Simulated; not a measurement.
Consider this model of amorphous Ge-Sb-Te (Ge30Sb15Te33).

```
Ge10Sb5Te11
1.0
   12.83814    -0.86999     0.14826
   -0.86999    13.42181     0.87877
    0.14826     0.87877    12.98784
Ge Sb Te
30 15 33
Direct
  0.85389   0.75272   0.82133
  0.36549   0.14700   0.37692
  0.06329   0.22893   0.48620
  0.48154   0.19477   0.93286
  0.70356   0.45914   0.94638
  0.41110   0.89226   0.48044
  0.17584   0.29734   0.90394
  0.73918   0.17476   0.76138
  0.94227   0.56241   0.61967
  0.30103   0.55223   0.45735
  0.46648   0.68283   0.63329
  0.31479   0.54532   0.17097
  0.70798   0.89693   0.62250
  0.27702   0.88791   0.97289
  0.15082   0.56043   0.83703
  0.14381   0.25274   0.23157
  0.55903   0.72077   0.96235
  0.95865   0.04185   0.85016
  0.60806   0.44433   0.74955
  0.63196   0.27543   0.19415
  0.17321   0.06553   0.34279
  0.02381   0.30095   0.65288
  0.40615   0.07185   0.80974
  0.94854   0.01702   0.40125
  0.31417   0.80441   0.80743
  0.57847   0.61844   0.29444
  0.28410   0.71981   0.52750
  0.90894   0.30362   0.06725
  0.38456   0.14116   0.10242
  0.70186   0.02697   0.04372
  0.18020   0.91021   0.22770
  0.68845   0.23440   0.95428
  0.97854   0.84870   0.09303
  0.41113   0.97238   0.23758
  0.11537   0.79185   0.42416
  0.66785   0.81762   0.21719
  0.00929   0.04439   0.61888
  0.34241   0.33144   0.67726
  0.03940   0.64676   0.26640
  0.80160   0.44556   0.13967
  0.97449   0.59950   0.05941
  0.55864   0.11545   0.47040
  0.75768   0.63579   0.56112
  0.87047   0.37848   0.37373
  0.15413   0.74262   0.69026
  0.53441   0.21040   0.66840
  0.60083   0.81353   0.45405
  0.36935   0.61660   0.83464
  0.77052   0.73481   0.04378
  0.10040   0.42139   0.06805
  0.92221   0.04860   0.06395
  0.63684   0.32773   0.39505
  0.38728   0.69213   0.28947
  0.47275   0.90300   0.68220
  0.17844   0.13669   0.06757
  0.16676   0.46454   0.65672
  0.84167   0.37475   0.60586
  0.89668   0.54919   0.83396
  0.48014   0.89329   0.04579
  0.21435   0.68784   0.05408
  0.27779   0.29128   0.46880
  0.89398   0.81405   0.60453
  0.43336   0.38246   0.89237
  0.64072   0.07448   0.25985
  0.04705   0.85932   0.87146
  0.87306   0.84901   0.31263
  0.74357   0.96662   0.83544
  0.95836   0.26449   0.85423
  0.49950   0.50007   0.56013
  0.64260   0.66490   0.76322
  0.92777   0.19108   0.26286
  0.21169   0.13992   0.77193
  0.82409   0.59118   0.35012
  0.79635   0.08555   0.52398
  0.41932   0.29429   0.21118
  0.11583   0.47108   0.35084
  0.19878   0.96601   0.53927
  0.52987   0.54813   0.10263
```

These are PBE-D3(BJ), scalar-relativistic without spin-orbit coupling, PAW (unnamed code default set, large-core Te) (plane waves to 420 eV) values and carry that method's errors. Single point on the neutral, already relaxed cell, with no further relaxation: sampling: the zone centre alone; Fermi-Dirac width 0.05 eV; collinear spin, started from a total moment of 1 μB. One k-point is coarse where levels lie close to the Fermi energy, as here: forces can move by some tenths of an eV/Å on a denser mesh.

A CHGNet melt-quench gave the starting glass, which DFT then relaxed. The hot cell started wider than the set density and was brought back towards it in steps. It is the lowest in DFT energy of 8 quenches. It is a model cell: composition and starting density were chosen by hand, and all elements were melted together. The geometry includes D3(BJ) dispersion. Its density started from a set value of 6.05 and ended at 6.15 g/cm³. The quench (nominally 40 K/ps over its main leg) was far faster than any real one, so the model tends to hold more defects than a real film. A cell of this size samples the disorder only roughly. Volume and shape were free in the relaxation.

**Question.** The run treats 843 electrons, an odd number. What net moment does it end with at this smearing?

**Answer.** 
```yaml
net_moment: 0.00 μB
```

The level at the Fermi energy is half filled in both spins, which the smearing allows. The zero therefore doesn't prove that the cell has no unpaired electron.

Neighbours within Ge-Ge 2.85 Å, Ge-Sb 3.12 Å, Ge-Te 3.18 Å, Sb-Sb 3.34 Å, Sb-Te 3.36 Å, Te-Te 3.31 Å count as bonded.
